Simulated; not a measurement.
Cu_Al in CuAl2 (I4/mcm) (start: the Al site; 48-site cell, 4×4×4 shifted sampling), charge 0. These are PBE, PAW (plane waves to 420 eV) values and carry that method's errors.

```
Quantity                                    Value
--------------------------------  ---------------
total energy of the defect cell   -129297.8638 eV
total energy of the perfect cell  -123210.7441 eV
μ(Cu) in fcc Cu, atoms added +1     -6625.1754 eV
μ(Al) in fcc Al, atoms added −1      -537.5045 eV
Δμ(Cu), Cu-rich                         -0.394 eV
Δμ(Al), Cu-rich                         -0.044 eV
```

Question: Work out the formation energy.

Answer: E_f = E(defect) − E(perfect) − Σ n μ = -6087.120 − (-6088.021) = 0.90 eV.
